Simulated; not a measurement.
**Worked sum: formation energy of Al15BN16 (P3m1) from the elements**

We look at the formation energy of Al15BN16 (P3m1) from the elements. Reaction: B (R-3m) + 15 Al (fcc) + 8 N2 (gas) → Al15BN16 (P3m1). The sign is products less reactants. The value is per atom of the solid.

Al15BN16 (P3m1), 32 atoms in the cell; this is a structure built by hand that this text hasn't matched to a measured one. Conventional cell: a = b = 6.2005 Å, c = 9.9313 Å, α = β = 90.00°, γ = 120.00°.

Method: PAW, neutral cells at 0 K with nuclei at rest, on structures from PBE. The program runs with its default PAW set. Other levels take these structures. The lattices are those relaxed with PBE, so at other levels the solids can be strained, which adds to the spread. Larger cells are relaxed from a start prepared with the learned potential CHGNet, on a coarser mesh till forces fall under 0.03 eV/Å, which some starts already meet. A dispersion term (D3(BJ), or D4 for r2SCAN) was computed beside these levels and is taken off wherever the name lacks it.

Total energies of the cells in eV, at zero smearing width. They compare only within one column; the weights balance every element.

```csv
cell,atoms,weight,r2SCAN,LDA
Al15BN16 (P3m1),32,+12,-14469.07784,-13871.92018
B (R-3m),12,−1,-1878.64446,-1797.20532
Al (fcc),1,−180,-540.40590,-512.87146
N2 (gas),2,−96,-769.61785,-747.14618
```

r2SCAN: 12 × (-14469.07784) − (-1878.64446) − 180 × (-540.40590) − 96 × (-769.61785) = -593.913 eV; dividing by 384 atoms gives -1.55 eV/atom.

LDA: 12 × (-13871.92018) − (-1797.20532) − 180 × (-512.87146) − 96 × (-747.14618) = -622.940 eV; dividing by 384 atoms gives -1.62 eV/atom.

What follows from the r2SCAN value: A formula unit of Al15BN16 has 32 atoms, so it forms with -1.5466 × 32 = -49.491 eV, or -4775.1 kJ/mol at 96.485 kJ/mol per eV.
